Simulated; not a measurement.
A computed series for ZrSe2: response to strain

Take ZrSe₂ in the CdI2 type structure (space group P-3m1, No. 164; layered, stacked along the Cartesian z axis) as the base.

```yaml
crystal:
  lattice:
    - [3.73508, 0.00000, 0.00000]
    - [-1.86754, 3.23468, 0.00000]
    - [0.00000, 0.00000, 6.03154]
  atoms:
    - { symbol: Zr, position: [0.00000, 0.00000, 0.00000] }
    - { symbol: Se, position: [0.33333, 0.66667, 0.26507] }
    - { symbol: Se, position: [0.66667, 0.33333, 0.73493] }
```

Cartesian axes are those of the cell as printed.

Strains are applied to the cell and any free atomic positions relax; under biaxial strain the out-of-plane vector relaxes too.

Computed with PBE-D3(BJ), no spin-orbit coupling.

Notes on the quantities. pressure: mean of the normal stresses, compression positive.

| change | pressure | shortest interatomic distance | band gap | space group |
|---|---|---|---|---|
| base | 0.0 GPa | 5.073 bohr | zero | P-3m1 (No. 164) |
| biaxial strain −3.62 %, plane normal [001], relaxed out of plane | 3.3 GPa | 5.029 bohr | zero | P-3m1 (No. 164) |
| biaxial strain −1.66 %, plane normal [001], relaxed out of plane | 1.5 GPa | 5.051 bohr | zero | P-3m1 (No. 164) |
| biaxial strain −1.04 %, plane normal [001], relaxed out of plane | 0.9 GPa | 5.059 bohr | zero | P-3m1 (No. 164) |
| biaxial strain +0.28 %, plane normal [001], relaxed out of plane | … | … | zero | P-3m1 (No. 164) |
| isotropic strain −0.57 % | … | 5.063 bohr | zero | P-3m1 (No. 164) |
| isotropic strain +5.53 % | -4.4 GPa | 5.166 bohr | 0.63 eV | P-3m1 (No. 164) |
| uniaxial strain ε_yy = +1.31 % | -0.6 GPa | 5.076 bohr | zero | C2/m (No. 12) |
| uniaxial strain ε_yy = +1.78 % | -0.8 GPa | 5.078 bohr | zero | C2/m (No. 12) |

Fill in the withheld entries from the trend.


- biaxial strain +0.28 %, plane normal [001], relaxed out of plane, pressure: -0.2 GPa
- biaxial strain +0.28 %, plane normal [001], relaxed out of plane, shortest interatomic distance: 5.077 bohr
- isotropic strain −0.57 %, pressure: 0.7 GPa

Stability against distortions was not tested. All final runs are without spin polarisation. Gaps under 0.05 eV, about the width of the smearing, are given as zero. A zero or small gap of ZrSe2 can be the functional's error rather than a property of the material.
